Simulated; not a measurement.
NH3 on the (100) surface of silicon (2x1 dimers with OH on every atom; a constructed slab, bottom: dihydride, held), one in a cell of 60 Å², started at the site 'top H #2'

The numbers are results of r2SCAN, at the PBE geometry (plane waves to 500 eV, PAW), not measurements.

Slab: 52 atoms, 12.6 Å thick at the start with caps and adatoms under the adsorbate (thin: gaps and levels are the slab's own); k 3x3x1, smearing 0.01 eV, dipole-corrected; single point; on the structure that PBE left under its start's symmetry; no spin, no spin-orbit, no U, no dispersion correction. At the end no host atom lies within bonding distance. In PBE it is, or lies within 0.03 eV of, the lowest of the starts that converged; the order may differ at this level.

```yaml
adsorption energy against NH3(g) at the same level: -0.59 eV
change_of_the_step_from_the_bottom_to_the_top_vacuum_level_against_the_clean_slab: -0.79 eV
height of the binding atom over the mean of the host atoms within 0.3 Å of the top one: 0.928 Å
nearest_host_atoms_of_the_binding_atom: H at 1.65 Å, O at 2.67 Å, O at 2.96 Å
caution: the clean host was not checked against rearrangement in a larger or rattled cell
note: in the relaxation the adsorbate left its starting site by 1.1 Å
cost: about 5 core-minutes (a rough figure)
```

A negative adsorption energy means that the adsorbate is more stable on the surface than in its reference.
